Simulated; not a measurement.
**By hand: formation energy of the neutral 2 N_i in Si (diamond, Fd-3m)**

This concerns the formation energy of the neutral 2 N_i in Si (diamond, Fd-3m). Reaction: 216 Si (diamond) + N2 (gas) → cell A.

A: a supercell of 216 sites of Si (diamond, Fd-3m) with N off the lattice sites (3 Si at 1.72–1.93 Å); N off the lattice sites (3 Si at 1.69–1.97 Å); the closest two of these centres are 2.5 Å apart; spin state with PBE: run without spin.

Method: PAW, neutral cells at 0 K with nuclei at rest, on structures from PBE. The program runs with its PAW set soft_1. Other levels take these structures. The lattices are those relaxed with PBE, so at other levels the solids can be strained. Larger cells are relaxed from a start prepared with the learned potential CHGNet till forces fall under 0.03 eV/Å, which some starts already meet. A dispersion term (D3(BJ), or D4 for r2SCAN) was computed beside these levels and is taken off wherever the name lacks it. Space groups of crystals are read within 0.01 Å. All cells in the table were run at the Γ point alone, which is coarse for silicon even at 216 sites: the formation energy relies on the mesh error cancelling between the defect cell and the host. Mesh and cell size may move defect energies by 0.1 eV or more.

Total energies of the cells in eV, at zero smearing width. They compare only within one column; the weights balance every element.

```tsv
cell	atoms	weight	r2SCAN
A: Si:2 N_i	218	+1	-138802.93881
Si (diamond)	216	−1	-138035.19924
N2 (gas)	2	−1	-769.62317
```

r2SCAN: (-138802.93881) − (-138035.19924) − (-769.62317) = 1.884 eV.
